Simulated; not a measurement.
## Thickness series in hypothetical diamond Ta

Start from Ta in the diamond structure (space group Fd-3m, No. 227; a = 6.003 Å; a hypothetical phase, not in the database extracts checked). Axes: x, y, z lie along the cube axes.

Free-standing slabs (2 atom(s) a layer) normal to [110] with 15 Å of vacuum; in-plane cell held at bulk, atoms relaxed. The layer count is that of the slab as cut from diamond. On relaxing, the slabs of several layers collapse to much thinner, denser structures that are no longer diamond-like (the 4 layers merge into two atomic planes), so the values don't run smoothly with thickness or tend to the bulk's.

Calculations: plane-wave PAW DFT at the PBEsol level (unnamed code 420 eV), spin-orbit coupling left out.

Notes on the quantities. layer's space group: with vacuum.

| change | layer's space group | shortest interatomic distance | thickness between the outermost nuclei |
|---|---|---|---|
| base | – | 4.912 bohr | – |
| 1 layer | Pmma (No. 51) | 4.520 bohr | – |
| 2 layers | Pmna (No. 53) | 4.623 bohr | 2.08 Å |
| 3 layers | Pmma (No. 51) | 4.749 bohr | 2.51 Å |
| 4 layers | Cmme (No. 67) | 4.912 bohr | 2.43 Å |
| 5 layers | Pmma (No. 51) | 4.565 bohr | 6.65 Å |
| 6 layers | Pmna (No. 53) | 4.859 bohr | 6.94 Å |
| 7 layers | Pmma (No. 51) | ___ | 8.04 Å |

### Question
What belongs in the blanks?

### Answer

- 7 layers, shortest interatomic distance: 5.047 bohr

No phonon test of stability was made. All final runs are without spin polarisation. Whether these hypothetical structures would be magnetic was not tested.
